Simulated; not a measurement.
## Response to strain in Ru

Start from Ru in the hcp (Mg type) structure (space group P6_3/mmc, No. 194; relaxed with 0.1 eV smearing).

```xyz
2
Lattice="2.7218 0.0000 0.0000 -1.3609 2.3571 0.0000 0.0000 0.0000 4.2939" Properties=species:S:1:pos:R:3 pbc="T T T"
Ru     0.0000     1.5714     3.2204
Ru     1.3609     0.7857     1.0735
```

Cartesian axes are those of the cell as printed.

Strains are applied to the cell and any free atomic positions relax; under biaxial strain the out-of-plane vector relaxes too.

The values are results of PBE, without spin-orbit coupling, earlier PAW set, not measurements.

Notes on the quantities. pressure: mean of the normal stresses, compression positive.

```json
[
 {"change": "base", "shortest interatomic distance": "2.661 Å", "pressure": "0.0 GPa"},
 {"change": "biaxial strain −2.62 %, plane normal [001], relaxed out of plane", "shortest interatomic distance": "2.650 Å", "pressure": "13.4 GPa"},
 {"change": "biaxial strain −0.83 %, plane normal [001], relaxed out of plane", "shortest interatomic distance": "2.661 Å", "pressure": "[?]"},
 {"change": "biaxial strain −0.36 %, plane normal [001], relaxed out of plane", "shortest interatomic distance": "2.661 Å", "pressure": "[?]"},
 {"change": "biaxial strain +0.54 %, plane normal [001], relaxed out of plane", "shortest interatomic distance": "2.661 Å", "pressure": "[?]"},
 {"change": "isotropic strain −0.73 %", "shortest interatomic distance": "2.641 Å", "pressure": "7.2 GPa"},
 {"change": "uniaxial strain ε_xx = +5.47 %", "shortest interatomic distance": "2.670 Å", "pressure": "-13.6 GPa"},
 {"change": "uniaxial strain ε_yy = +1.08 %", "shortest interatomic distance": "2.664 Å", "pressure": "-3.2 GPa"},
 {"change": "tensor shear ε_xy = +2.26 %", "shortest interatomic distance": "2.651 Å", "pressure": "0.6 GPa"},
 {"change": "tensor shear ε_xz = −0.69 %", "shortest interatomic distance": "2.645 Å", "pressure": "0.1 GPa"}
]
```

Problem. Some entries are withheld; estimate them.

Solution. 
- biaxial strain −0.83 %, plane normal [001], relaxed out of plane, pressure: 3.8 GPa
- biaxial strain −0.36 %, plane normal [001], relaxed out of plane, pressure: 1.6 GPa
- biaxial strain +0.54 %, plane normal [001], relaxed out of plane, pressure: -2.3 GPa

No phonon test of stability was made. The final runs are not spin-polarised.
